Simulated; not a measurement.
A structure of WS2 on MoTe2 (MoTe2 trigonal-prismatic (1H); WS2 trigonal-prismatic (1H); layers strained to one cell) off equilibrium:

```xyz
48
Lattice="9.2697 0.0000 0.0000 -4.6348 8.0278 0.0000 0.0000 0.0000 27.9600" Properties=species:S:1:pos:R:3 pbc="T T T"
Te     1.9864     0.3823     9.0000
Te     1.3242     3.8228     9.0000
Te     0.6621     7.2632     9.0000
Te     4.6348     2.6759     9.0000
Te     3.9727     6.1164     9.0000
Te     7.9454     1.5291     9.0000
Te    -1.9864     4.9696     9.0000
Mo     0.6621     1.9114    10.8100
Mo     0.0000     5.3518    10.8100
Mo     3.9727     0.7645    10.8100
Mo     3.3106     4.2050    10.8100
Mo     2.6485     7.6455    10.8100
Mo     6.6212     3.0582    10.8100
Mo    -3.3106     6.4987    10.8100
Te     1.9864     0.3823    12.6200
Te     1.3242     3.8228    12.6200
Te     0.6621     7.2632    12.6200
Te     4.6348     2.6759    12.6200
Te     3.9727     6.1164    12.6200
Te     7.9454     1.5291    12.6200
Te    -1.9864     4.9696    12.6200
S      3.0899     1.7840    15.8200
S      1.5450     4.4599    15.8200
S      0.0000     7.1358    15.8200
S      6.1798     1.7840    15.8200
S      4.6348     4.4599    15.8200
S      3.0899     7.1358    15.8200
S      0.0000     1.7840    15.8200
S     -1.5450     4.4599    15.8200
S     -3.0899     7.1358    15.8200
W      1.5450     2.6759    17.3900
W      0.0000     5.3518    17.3900
W      3.0899     0.0000    17.3900
W      4.6348     2.6759    17.3900
W      3.0899     5.3518    17.3900
W      6.1798     0.0000    17.3900
W     -1.5450     2.6759    17.3900
W     -3.0899     5.3518    17.3900
W      0.0000     0.0000    17.3900
S      3.0899     1.7840    18.9600
S      1.5450     4.4599    18.9600
S      0.0000     7.1358    18.9600
S      6.1798     1.7840    18.9600
S      4.6348     4.4599    18.9600
S      3.0899     7.1358    18.9600
S      0.0000     1.7840    18.9600
S     -1.5450     4.4599    18.9600
S     -3.0899     7.1358    18.9600
```

The numbers are results of PBE+D3(BJ) (plane waves to 420 eV, PAW), not measurements. No spin–orbit coupling; the runs are not spin-polarised. Its k-point mesh 4×4×1, Fermi–Dirac width 0.01 eV. A dipole correction is on.

Question: What forces act on the atoms (eV/Å, in the order given)?

Answer: 
```json
[
 {"atom": "Te1", "Fx": "0.000", "Fy": "0.000", "Fz": "-0.082"},
 {"atom": "Te2", "Fx": "-0.005", "Fy": "0.003", "Fz": "-0.087"},
 {"atom": "Te3", "Fx": "0.000", "Fy": "-0.006", "Fz": "-0.087"},
 {"atom": "Te4", "Fx": "0.000", "Fy": "0.000", "Fz": "-0.081"},
 {"atom": "Te5", "Fx": "0.000", "Fy": "0.000", "Fz": "-0.082"},
 {"atom": "Te6", "Fx": "0.000", "Fy": "0.000", "Fz": "-0.082"},
 {"atom": "Te7", "Fx": "0.005", "Fy": "0.003", "Fz": "-0.087"},
 {"atom": "Mo8", "Fx": "-0.008", "Fy": "-0.010", "Fz": "-0.025"},
 {"atom": "Mo9", "Fx": "0.000", "Fy": "0.000", "Fz": "0.025"},
 {"atom": "Mo10", "Fx": "0.005", "Fy": "0.016", "Fz": "0.024"},
 {"atom": "Mo11", "Fx": "0.012", "Fy": "-0.012", "Fz": "0.024"},
 {"atom": "Mo12", "Fx": "0.012", "Fy": "-0.002", "Fz": "-0.025"},
 {"atom": "Mo13", "Fx": "-0.016", "Fy": "-0.004", "Fz": "0.024"},
 {"atom": "Mo14", "Fx": "-0.004", "Fy": "0.012", "Fz": "-0.025"},
 {"atom": "Te15", "Fx": "-0.014", "Fy": "0.052", "Fz": "-0.002"},
 {"atom": "Te16", "Fx": "-0.042", "Fy": "-0.179", "Fz": "-0.216"},
 {"atom": "Te17", "Fx": "0.176", "Fy": "0.053", "Fz": "-0.216"},
 {"atom": "Te18", "Fx": "0.000", "Fy": "0.000", "Fz": "0.050"},
 {"atom": "Te19", "Fx": "0.052", "Fy": "-0.014", "Fz": "-0.002"},
 {"atom": "Te20", "Fx": "-0.038", "Fy": "-0.038", "Fz": "-0.002"},
 {"atom": "Te21", "Fx": "-0.134", "Fy": "0.126", "Fz": "-0.216"},
 {"atom": "S22", "Fx": "0.008", "Fy": "0.033", "Fz": "-0.680"},
 {"atom": "S23", "Fx": "0.071", "Fy": "0.136", "Fz": "-0.286"},
 {"atom": "S24", "Fx": "-0.153", "Fy": "-0.006", "Fz": "-0.286"},
 {"atom": "S25", "Fx": "-0.032", "Fy": "-0.010", "Fz": "-0.680"},
 {"atom": "S26", "Fx": "0.025", "Fy": "-0.023", "Fz": "-0.680"},
 {"atom": "S27", "Fx": "-0.077", "Fy": "0.078", "Fz": "-0.611"},
 {"atom": "S28", "Fx": "0.106", "Fy": "0.027", "Fz": "-0.611"},
 {"atom": "S29", "Fx": "0.082", "Fy": "-0.130", "Fz": "-0.286"},
 {"atom": "S30", "Fx": "-0.029", "Fy": "-0.105", "Fz": "-0.611"},
 {"atom": "W31", "Fx": "0.025", "Fy": "0.042", "Fz": "-0.016"},
 {"atom": "W32", "Fx": "0.000", "Fy": "0.000", "Fz": "0.022"},
 {"atom": "W33", "Fx": "-0.016", "Fy": "-0.020", "Fz": "-0.004"},
 {"atom": "W34", "Fx": "0.000", "Fy": "0.000", "Fz": "0.011"},
 {"atom": "W35", "Fx": "-0.009", "Fy": "0.024", "Fz": "-0.004"},
 {"atom": "W36", "Fx": "-0.049", "Fy": "0.001", "Fz": "-0.016"},
 {"atom": "W37", "Fx": "0.025", "Fy": "-0.004", "Fz": "-0.004"},
 {"atom": "W38", "Fx": "0.024", "Fy": "-0.042", "Fz": "-0.016"},
 {"atom": "W39", "Fx": "0.000", "Fy": "0.000", "Fz": "-0.059"},
 {"atom": "S40", "Fx": "-0.006", "Fy": "0.000", "Fz": "0.656"},
 {"atom": "S41", "Fx": "-0.005", "Fy": "0.005", "Fz": "0.678"},
 {"atom": "S42", "Fx": "-0.002", "Fy": "-0.007", "Fz": "0.678"},
 {"atom": "S43", "Fx": "0.003", "Fy": "-0.006", "Fz": "0.656"},
 {"atom": "S44", "Fx": "0.003", "Fy": "0.006", "Fz": "0.656"},
 {"atom": "S45", "Fx": "0.000", "Fy": "-0.001", "Fz": "0.663"},
 {"atom": "S46", "Fx": "-0.001", "Fy": "0.001", "Fz": "0.663"},
 {"atom": "S47", "Fx": "0.007", "Fy": "0.002", "Fz": "0.678"},
 {"atom": "S48", "Fx": "0.001", "Fy": "0.000", "Fz": "0.663"}
]
```
